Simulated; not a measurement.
**(Zr,W)N alloys, rock salt start, 16-atom cells**

Cells and atoms relaxed. Order is of the mixed sites (negative: unlike neighbours favoured; 0: as many as in a random alloy, though cell 3 is fully ordered, with Zr and W in alternate (111) layers); cells of high symmetry are ordered arrangements. Enthalpies are against end members held in the cubic rock salt type, while the mixed cells could distort only as far as their listed space groups allow (cell 6 stays cubic), so that lower-symmetry distortions could lower some of them further. WN need not be stable in the rock salt type, so that mixing against the stable forms can cost more.

These are PBE (plane waves to 420 eV, PAW) values and carry that method's errors. Spin–orbit coupling is left out.

```tsv
site fractions	space group	order in the first shell	volume (Å³/atom)	mixing enthalpy (meV a site of the first mixed sublattice)
(1) Zr 0.250, W 0.750	Cmmm	-0.11	10.66	-157
(2) Zr 0.500, W 0.500	Imma	-0.17	11.09	-111
(3) Zr 0.500, W 0.500	R-3m	0.00	[?]	[?]
(4) Zr 0.500, W 0.500	P4/mmm	-0.33	11.11	-41
(5) Zr 0.750, W 0.250	Cmmm	-0.11	11.57	-91
(6) Zr 0.875, W 0.125	Fm-3m	-0.14	11.84	-34
```

Q: What belongs in the gaps?

A: 
- (3) Zr 0.500, W 0.500, mixing enthalpy (meV a site of the first mixed sublattice): -152
- (3) Zr 0.500, W 0.500, volume (Å³/atom): 11.06
